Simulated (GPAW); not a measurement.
```yaml
crystal:
  lattice:
    - [3.17189, 0.00000, 0.00000]
    - [-1.58594, 2.74694, 0.00000]
    - [0.00000, 0.00000, 15.56433]
  atoms:
    - { symbol: Zn, position: [0.00000, 0.00000, 0.00000] }
    - { symbol: Zn, position: [0.00000, 0.00000, 0.50000] }
    - { symbol: Zn, position: [0.66667, 0.33333, 0.83325] }
    - { symbol: Zn, position: [0.33333, 0.66667, 0.33325] }
    - { symbol: Zn, position: [0.66667, 0.33333, 0.16650] }
    - { symbol: Zn, position: [0.33333, 0.66667, 0.66650] }
    - { symbol: O, position: [0.00000, 0.00000, 0.87460] }
    - { symbol: O, position: [0.00000, 0.00000, 0.37460] }
    - { symbol: O, position: [0.66667, 0.33333, 0.70785] }
    - { symbol: O, position: [0.33333, 0.66667, 0.20785] }
    - { symbol: O, position: [0.66667, 0.33333, 0.04150] }
    - { symbol: O, position: [0.33333, 0.66667, 0.54150] }
```

Method of the run: PBEsol, GPAW PAW datasets PBEsol (made by gpaw-setup) (plane waves; GPAW).

The set-up and first iterations of a GPAW log for ZnO (P6_3mc, 12 atoms in the cell):

```
Input parameters:
  convergence: {bands: all,
                density: 1e-05}
  kpts: [5 5 1]
  maxiter: 120
  mode: {ecut: 900,
         name: pw}
  nbands: -8
  occupations: {name: methfessel-paxton,
                order: 0,
                width: 0.136}
  symmetry: {symmorphic: False,
             tolerance: 0.0005}
  xc: PBEsol

species:
  Zn:
    name: Zinc
    Z: 30.0
    valence: 12
    core: 18
    charge: 0.0
    file: Zn.PBEsol.gz

    # Using partial waves for Zn as LCAO basis

  O:
    name: Oxygen
    Z: 8.0
    valence: 6
    core: 2
    charge: 0.0
    file: O.PBEsol.gz

    # Using partial waves for O as LCAO basis

Reference energy: -305140.275279  # eV

Spin-paired calculation

Convergence criteria:
 Maximum [total energy] change in last 3 cyles: 0.0005 eV / valence electron
 Maximum integral of absolute [dens]ity change: 1e-05 electrons / valence electron
   [... lines left out ...]
  62 bands from LCAO basis set

Atomic positions and initial magnetic moments

Positions:
   0 Zn     0.000000    0.000000    0.000000    ( 0.0000,  0.0000,  0.0000)
   1 Zn     0.000000    0.000000    7.782164    ( 0.0000,  0.0000,  0.0000)
   2 Zn     1.585947    0.915644   12.968975    ( 0.0000,  0.0000,  0.0000)
   3 Zn    -0.000001    1.831292    5.186812    ( 0.0000,  0.0000,  0.0000)
   4 Zn     1.585947    0.915644    2.591460    ( 0.0000,  0.0000,  0.0000)
   5 Zn    -0.000001    1.831292   10.373624    ( 0.0000,  0.0000,  0.0000)
   6 O      0.000000    0.000000   13.612560    ( 0.0000,  0.0000,  0.0000)
   7 O      0.000000    0.000000    5.830397    ( 0.0000,  0.0000,  0.0000)
   8 O      1.585947    0.915644   11.017209    ( 0.0000,  0.0000,  0.0000)
   9 O     -0.000001    1.831292    3.235045    ( 0.0000,  0.0000,  0.0000)
  10 O      1.585947    0.915644    0.645920    ( 0.0000,  0.0000,  0.0000)
  11 O     -0.000001    1.831292    8.428083    ( 0.0000,  0.0000,  0.0000)

Unit cell:
           periodic     x           y           z      points  spacing
  1. axis:    yes    3.171890    0.000000    0.000000    24     0.1145
  2. axis:    yes   -1.585944    2.746936    0.000000    24     0.1145
  3. axis:    yes    0.000000    0.000000   15.564327   108     0.1441

  Lengths:   3.171890   3.171888  15.564327
  Angles:   90.000000  90.000000 119.999996

Effective grid spacing dv^(1/3) = 0.1297
     iter     time        total  log10-change:
                         energy   eigst   dens
iter:   1 --:--:--   -67.431504   +1.07
iter:   2 --:--:--   -65.675376   +0.51  -1.01
iter:   3 --:--:--   -59.898975   +0.30  -1.07
iter:   4 --:--:--   -60.060178   -0.05  -1.41
iter:   5 --:--:--   -60.994527   -0.99  -1.53
iter:   6 --:--:--   -59.995423   -1.02  -1.65
iter:   7 --:--:--   -60.014468   -1.53  -2.67
iter:   8 --:--:--   -60.046841c  -2.06  -2.67
iter:   9 --:--:--   -59.999440c  -1.75  -2.43
iter:  10 --:--:--   -60.000692c  -2.49  -2.90
iter:  11 --:--:--   -59.992527c  -2.42  -2.89
iter:  12 --:--:--   -59.992628c  -2.75  -3.20
```

Problem. How does the run end?

Solution. The run ended unconverged after 120 iterations. It gives no final result for the task that was set. The log goes on:

```
   [... 18 lines left out ...]
iter:  31 --:--:--   -59.992432c  -3.67  -4.89
iter:  32 --:--:--   -59.992432c  -3.67  -4.93
iter:  33 --:--:--   -59.992432c  -4.02  -4.97
   [... lines left out ...]
iter: 119 --:--:--   -59.992432c  -4.78  -13.91c
iter: 120 --:--:--   -59.992432c  -4.84  -13.98c

Did not converge!

Here are some tips:

1) Make sure the geometry and spin-state is physically sound.
2) Use less aggressive density mixing.
3) Solve the eigenvalue problem more accurately at each scf-step.
4) Use a smoother distribution function for the occupation numbers.
5) Try adding more empty states.
6) Use enough k-points.
7) Don't let your structure optimization algorithm take too large steps.
8) Solve the Poisson equation more accurately.
9) Better initial guess for the wave functions.

See details here:

    https://gpaw.readthedocs.io/documentation/convergence.html
Traceback (most recent call last):
   [... frames left out ...]
gpaw.KohnShamConvergenceError: Did not converge!  See text output for help.
```

The starting cell was generated: these elements placed on a structure prototype, without a prior relaxation; it need not be a known phase or ordering of this composition. Its lattice was rescaled by a random factor within 2.5 % of one.

The run was DFT PBEsol, plane waves, GPAW PAW datasets PBEsol (made by gpaw-setup). Main settings of its input:

```
setting                          value
-------------------  -----------------
mode                                pw
ecut                            900 eV
xc                              PBEsol
kpts                             5 5 1
mesh shift (steps)               0 0 0
occupations.name     methfessel-paxton
occupations.width             0.136 eV
occupations.order                    0
nbands                              -8
convergence.density   1e-05 e/electron
convergence.bands                  all
symmetry.symmorphic              false
```
